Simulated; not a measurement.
**GaN, response to strain**

The reference is GaN in the zinc blende structure (space group F-43m, No. 216; a = 4.549 Å). Axes: x, y, z lie along the cube axes.

Strains are applied to the cell and any free atomic positions relax; under biaxial strain the out-of-plane vector relaxes too.

Level of theory: plane-wave PAW DFT at the PBE level (unnamed code 420 eV), no spin-orbit coupling.

```json
[
 {"biaxial strain, plane normal [111], relaxed out of plane (%)": "-2.5", "out-of-plane strain (%)": "1.07"},
 {"biaxial strain, plane normal [111], relaxed out of plane (%)": "-2.08", "out-of-plane strain (%)": "0.89"},
 {"biaxial strain, plane normal [111], relaxed out of plane (%)": "-1.67", "out-of-plane strain (%)": "?"},
 {"biaxial strain, plane normal [111], relaxed out of plane (%)": "-1.25", "out-of-plane strain (%)": "0.53"},
 {"biaxial strain, plane normal [111], relaxed out of plane (%)": "-0.83", "out-of-plane strain (%)": "0.35"},
 {"biaxial strain, plane normal [111], relaxed out of plane (%)": "-0.42", "out-of-plane strain (%)": "0.18"},
 {"biaxial strain, plane normal [111], relaxed out of plane (%)": "0", "out-of-plane strain (%)": "0.00"}
]
```

Problem. Fit ε⊥ = −νε + γε² (strains in %) to the rows shown and predict the withheld row.

Solution. Least squares on the printed values gives ν = 0.42 (the biaxial Poisson response) and γ = 0.003 (largest residual 0.00 %); this predicts 0.71 %, and the run gives 0.71 %, in agreement.

Whether these cells are dynamically stable was not tested. This is not the structure that GaN has at room temperature and ambient pressure.
